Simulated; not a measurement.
Mg3Sb2, response to strain

The parent structure is Mg3Sb2 (space group P-3m1, No. 164; a = 4.5959 Å, c = 7.2718 Å). Axes: x lies along a and z along c of the hexagonal cell.

Strains are applied to the cell and any free atomic positions relax; under biaxial strain the out-of-plane vector relaxes too.

Method: PBE/PAW, no SOC, earlier PAW set.

Notes on the quantities. pressure: mean of the normal stresses, compression positive.

```json
[
 {"case": "base", "pressure": "0.0 GPa", "band gap": "0.15 eV", "volume per atom": "26.60 Å³"},
 {"case": "biaxial strain +1.88 %, plane normal [001], relaxed out of plane", "pressure": "-1.1 GPa", "band gap": "zero", "volume per atom": "27.32 Å³"},
 {"case": "biaxial strain +2.38 %, plane normal [001], relaxed out of plane", "pressure": "-1.4 GPa", "band gap": "zero", "volume per atom": "27.50 Å³"},
 {"case": "biaxial strain +4.31 %, plane normal [001], relaxed out of plane", "pressure": "-2.2 GPa", "band gap": "zero", "volume per atom": "28.19 Å³"},
 {"case": "biaxial strain +4.32 %, plane normal [001], relaxed out of plane", "pressure": "-2.2 GPa", "band gap": "zero", "volume per atom": "28.19 Å³"},
 {"case": "isotropic strain +0.65 %", "pressure": "-7.8 kbar", "band gap": "0.13 eV", "volume per atom": "27.13 Å³"},
 {"case": "isotropic strain +2.12 %", "pressure": "(withheld)", "band gap": "0.09 eV", "volume per atom": "28.33 Å³"},
 {"case": "isotropic strain +5.68 %", "pressure": "-4.8 GPa", "band gap": "zero", "volume per atom": "31.40 Å³"}
]
```

**Question.** Some entries are withheld; estimate them.

**Answer.** 
- isotropic strain +2.12 %, pressure: -23.0 kbar

With Sb present, leaving out spin-orbit coupling can change the band edges. Stability against distortions was not tested. The final runs are not spin-polarised. A zero or small gap of Mg3Sb2 can be the functional's error rather than a property of the material.
